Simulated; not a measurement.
Input and output of a self-consistent single point for Ga₂MgO₄ (Fd-3m, 14 atoms in the cell) (unnamed code)

Method: PBE, PAW files (plane waves; the unnamed code).

Input:

Unnamed-code input:
```yaml
crystal:
  lattice:
    - [0.000000, 4.176490, 4.176490]
    - [4.176490, 0.000000, 4.176490]
    - [4.176490, 4.176490, 0.000000]
  atoms:
    - { symbol: Ga, position_ang: [1.044123, 1.044123, 1.044123] }
    - { symbol: Ga, position_ang: [1.044123, 3.132368, 3.132368] }
    - { symbol: Ga, position_ang: [3.132368, 1.044123, 3.132367] }
    - { symbol: Ga, position_ang: [3.132367, 3.132367, 1.044123] }
    - { symbol: Mg, position_ang: [6.264735, 6.264735, 6.264735] }
    - { symbol: Mg, position_ang: [4.176490, 4.176490, 4.176490] }
    - { symbol: O, position_ang: [3.028791, 3.028791, 3.028791] }
    - { symbol: O, position_ang: [3.028791, 5.324189, 5.324189] }
    - { symbol: O, position_ang: [5.324189, 3.028791, 5.324189] }
    - { symbol: O, position_ang: [5.324189, 5.324189, 3.028791] }
    - { symbol: O, position_ang: [7.412434, 7.412434, 7.412434] }
    - { symbol: O, position_ang: [7.412434, 5.117036, 5.117036] }
    - { symbol: O, position_ang: [5.117036, 7.412434, 5.117036] }
    - { symbol: O, position_ang: [5.117036, 5.117036, 7.412434] }
basis:
  ecutwfc: 420.0 eV
kpoints:
  mp_grid: { grid: [4, 4, 4] }
hamiltonian:
  xc: pbe
  pseudopotentials: { paw: { folder: ./paw }, kind: paw }
scf:
  occupations: { method: fermi_dirac, width: 0.1 eV }
output:
  forces: true
  eigenvalues: true
  stress: true
```

Output (repeated stretches shortened):

```
WARN the atoms were moved onto the symmetric positions of the space group found under crystal.symmetry.tolerance 1.0e-5 (fractional …
WARN dft: RAYON_NUM_THREADS=1 ignored (pool sized by the plan → 1); use --threads N
Pseudopotentials: kind: paw
Pseudopotential: Ga, paw, valence charge 13
Pseudopotential: Mg, paw, valence charge 10
Pseudopotential: O, paw, valence charge 6
Crystal: 14 atoms, lattice volume = 145.702 Å³
Basis set: ecut = 420 eV, 2741 PW (Γ), exchange–correlation on 80×80×80 points (8 copies of the dense FFT grid, shifted against one another)
Bands: 74, of which v1, the nominal top of the filled ones, is band 60 counted from 1 (59 counted from 0)
Symmetry: 48 space group operations
Space group: Fd-3m (ITA 227), of the structure as read, at distance tolerance 5.3e-5 Å
k-points: 8 of 64
Initial density: superposition of atomic densities (chi_scale 0.1, normalization cell, long waves kept (reshape's long-wave potential 0.02 eV rms))
Initial wavefunctions: pseudopotential atomic-orbital guess
Eigensolver: davidson
Functional: x = pbe(κ = 0.804, μ = 0.2195149727645171), c = pbe(β = 0.06672455060314922)
SCF iter   1: F=—  HF=-23531.539923 eV  |F-HF|=—  |Δ(HF+E_count)|=         —  Δρ=1.13e-1  dr2=9.19e0  ethr=3.10e-3  ⟨swp⟩=5.6  Hψ=2440  notcnv=0  defer=8
all-band conjugate gradients solve this SCF's bands
preconditioner: auto → Resta (q_TF=auto, 2.641 Å⁻¹)
SCF iter   2: F=—  HF=-23529.377808 eV  |F-HF|=—  |Δ(HF+E_count)|=    2.16e0  Δρ=5.16e-2  dr2=2.01e0  ethr=3.10e-3  ⟨swp⟩=2.0  Hψ=1213  notcnv=0  defer=51
SCF iter   3: F=—  HF=-23528.857408 eV  |F-HF|=—  |Δ(HF+E_count)|=   5.20e-1  Δρ=1.46e-2  dr2=2.65e-1  ethr=1.68e-3  ⟨swp⟩=3.1  Hψ=1007  notcnv=0  defer=51
SCF iter   4: F=—  HF=-23528.800106 eV  |F-HF|=—  |Δ(HF+E_count)|=   5.73e-2  Δρ=4.87e-3  dr2=3.17e-2  ethr=2.21e-4  ⟨swp⟩=2.0  Hψ=954  notcnv=0  defer=51
SCF iter   5: F=—  HF=-23528.821212 eV  |F-HF|=—  |Δ(HF+E_count)|=   2.11e-2  Δρ=2.83e-3  dr2=8.90e-3  ethr=2.64e-5  ⟨swp⟩=2.0  Hψ=965  notcnv=0  defer=51
SCF iter   6: F=—  HF=-23528.820972 eV  |F-HF|=—  |Δ(HF+E_count)|=   2.39e-4  Δρ=5.57e-4  dr2=4.78e-4  ethr=7.42e-6  ⟨swp⟩=2.0  Hψ=917  notcnv=0  defer=51
SCF iter   7: F=—  HF=-23528.821467 eV  |F-HF|=—  |Δ(HF+E_count)|=   4.94e-4  Δρ=1.96e-4  dr2=4.55e-5  ethr=3.98e-7  ⟨swp⟩=2.4  Hψ=959  notcnv=0  defer=51
SCF iter   8: F=—  HF=-23528.821543 eV  |F-HF|=—  |Δ(HF+E_count)|=   7.63e-5  Δρ=4.03e-5  dr2=2.23e-6  ethr=3.79e-8  ⟨swp⟩=2.0  Hψ=1018  notcnv=0  defer=51
SCF iter   9: F=-23528.821548 eV  HF=-23528.821548 eV  |F-HF|=1.42e-7  |Δ(HF+E_count)|=   4.49e-6  Δρ=7.44e-6  dr2=9.06e-8  ethr=8.33e-11  ⟨swp⟩=9.5  Hψ=3237  notcnv=0
SCF 1 converged in 9 iterations: F = -23528.821548 eV  dr2 = 9.06e-8
SCF converged after 9 iterations
Free energy (F): -23528.821548 eV
Harris-Foulkes:  -23528.821548 eV  (|F-HF|=1.42e-7)
Internal energy: -23528.821548 eV  (E = F + TS)
E sigma→0 (E₀):  -23528.821548 eV
Entropy (-TS):   -0.000000 eV (-0.000 meV/atom)
Fermi energy:    9.509097 eV
--- Per-component energies (eV) ---
  E_band       = -704.485163
  E_kinetic    = 1954.303933
  E_local      = -11062.759320  (includes V_loc(G=0)·N_el)
  E_nonlocal   = 464.321039
  E_hartree    = 5550.693223
  E_xc         = -879.269937
  E_vxc        = -1025.472983  (∫ρ·V_xc dr)
  E_paw        = -9913.738765  (= ΣΔE_a)
  E_vpaw       = -2136.269630  (= ΣTr[D̂ρ^β])
  E_aug_tail   = 0.005219  (compensation charges beyond the density's cutoff)
  E_ewald      = -9642.376941
  E_smearing   = -0.000000  (= −TS)
  E_closure    = 0.000000  (closes the sum)
  Σ components = -23528.821548   (vs F -23528.821548, Δ=0.00e0)
--- Forces (eV/Å), atoms counted from 1 ---
  atom   1  Ga    -0.00000000     0.00000000     0.00000000
  atom   2  Ga    -0.00000000     0.00000000     0.00000000
  atom   3  Ga    -0.00000000    -0.00000000     0.00000000
  atom   4  Ga    -0.00000000     0.00000000    -0.00000000
  atom   5  Mg     0.00000000    -0.00000000    -0.00000000
  atom   6  Mg    -0.00000000     0.00000000    -0.00000000
  atom   7  O      0.41929433     0.41929433     0.41929433
  atom   8  O      0.41929433    -0.41929433    -0.41929433
  atom   9  O     -0.41929433     0.41929433    -0.41929433
  atom  10  O     -0.41929433    -0.41929433     0.41929433
  atom  11  O     -0.41929433    -0.41929433    -0.41929433
  atom  12  O     -0.41929433     0.41929433     0.41929433
  atom  13  O      0.41929433    -0.41929433     0.41929433
  atom  14  O      0.41929433     0.41929433    -0.41929433
  max |Σ_I F_I| component: 2.22e-16 eV/Å
--- Stress (GPa, compression-positive) ---
        7.475928       0.000000       0.000000
        0.000000       7.475928      -0.000000
        0.000000       0.000000       7.475928
  P = ⅓ Tr σ = 7.4759 GPa (74.759 kbar)
  The stress holds the Pulay correction. Without it, at fixed plane waves, as pw.x and ABINIT print it: P = 7.0664 GPa
--- Band table (eV; the first three rows and the last of 8) ---
  k-point 0: bands = ["-64.7112", "-64.7110", "-31.4745", "-31.4745", "-31.4745", "-31.4725", "-31.4725", "-31.4725", "-10.7692", "-9.2743", "-9.1205", "-9.1205", "-9.1205", "-8.8394", "-8.8394", "-8.8394", "-4.7382", "-4.7242", "-4.7242", [...]
  k-point 1: bands = ["-64.7112", "-64.7110", "-31.4746", "-31.4746", "-31.4744", "-31.4726", "-31.4724", "-31.4724", "-10.6112", "-9.4624", "-9.1088", "-9.1088", "-9.0988", "-8.9161", "-8.8611", "-8.8611", "-4.6904", "-4.6844", "-4.6844", [...]
  k-point 2: bands = ["-64.7112", "-64.7111", "-31.4747", "-31.4747", "-31.4744", "-31.4726", "-31.4723", "-31.4723", "-10.3588", "-9.7587", "-9.0950", "-9.0950", "-9.0725", "-8.9804", "-8.8848", "-8.8848", "-4.6559", "-4.6559", "-4.6262", [...]
  k-point 7: bands = ["-64.7111", "-64.7111", "-31.4749", "-31.4749", "-31.4735", "-31.4735", "-31.4721", "-31.4721", "-10.0176", "-10.0176", "-9.2024", "-9.2024", "-8.9631", "-8.9631", "-8.9156", "-8.9156", "-4.5894", "-4.5894", "-4.5611", [...]
```

The run converged in 9 iterations.

The starting cell was generated: these elements placed on a structure prototype, without a prior relaxation; it need not be a known phase or ordering of this composition. Its lattice was rescaled by a random factor within 2.5 % of one. With a pressure of about 7 GPa the cell is away from its equilibrium volume at this level. The unnamed code's pressure includes its estimate of the finite-basis (Pulay) stress.
